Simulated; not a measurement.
This concerns the energy of one form of BP over another. The value is E(A) − E(B), in meV per atom.

A: BP (P4₂/mnm), 8 atoms in the cell; this is a structure built by hand that this text hasn't matched to a measured one, k-point mesh 10×6×6 on the run's own vectors.
```yaml
crystal:
  lattice:
    - [0.00000, 0.00000, 3.20557]
    - [5.56830, 0.00000, 0.00000]
    - [0.00000, 5.56830, 0.00000]
  atoms:
    - { symbol: B, position: [0.00000, 0.17830, 0.17830] }
    - { symbol: B, position: [0.00000, 0.82170, 0.82170] }
    - { symbol: P, position: [0.00000, 0.81938, 0.18062] }
    - { symbol: P, position: [0.00000, 0.18062, 0.81938] }
    - { symbol: P, position: [0.50000, 0.68062, 0.68062] }
    - { symbol: P, position: [0.50000, 0.31938, 0.31938] }
    - { symbol: B, position: [0.50000, 0.32170, 0.67830] }
    - { symbol: B, position: [0.50000, 0.67830, 0.32170] }
```

B: BP (Pm-3n), 12 atoms in the cell; this is a structure built by hand that this text hasn't matched to a measured one, k-point mesh 6×6×6 on the run's own vectors.
```xyz
12
Lattice="5.5932 0.0000 0.0000 0.0000 5.5932 0.0000 0.0000 0.0000 5.5932" Properties=species:S:1:pos:R:3 pbc="T T T"
B      1.3983     0.0000     2.7966
B      4.1949     0.0000     2.7966
B      2.7966     1.3983     0.0000
B      2.7966     4.1949     0.0000
B      0.0000     2.7966     1.3983
B      0.0000     2.7966     4.1949
P      0.0000     1.3983     2.7966
P      0.0000     4.1949     2.7966
P      1.3983     2.7966     0.0000
P      4.1949     2.7966     0.0000
P      2.7966     0.0000     4.1949
P      2.7966     0.0000     1.3983
```

Plane-wave PAW calculations with the program, its default PAW set, cutoff 420 eV, 500 eV for r2SCAN. The structures are at rest with PBE; other levels are single points on them. HSE06 runs on coarser k-point meshes, mended by the PBE difference between the two meshes. Neutral cells; Fermi-Dirac smearing of at most 0.05 eV in the solids, energies taken to zero width. The lattices are those relaxed with PBE, so at other levels the solids can be strained, which adds to the spread. A dispersion term (D3(BJ), or D4 for r2SCAN) was computed beside these levels and is taken off wherever the name lacks it. No zero-point or thermal terms. No structure search was made; lower ones may exist. No phonons were computed, so the higher form may be unstable once its symmetry is let go.

**Question.** What is the computed value (r2SCAN)?

**Answer.** -188 meV/atom for A less B, so BP (P4₂/mnm) (A) lies lower.

**Question.** List the value at the remaining levels and say how far they part.

**Answer.** 
```tsv
Level	value (meV/atom)	less r2SCAN
HSE06	-174	14
```

The levels span 14 meV/atom, from r2SCAN (-188) to HSE06 (-174).
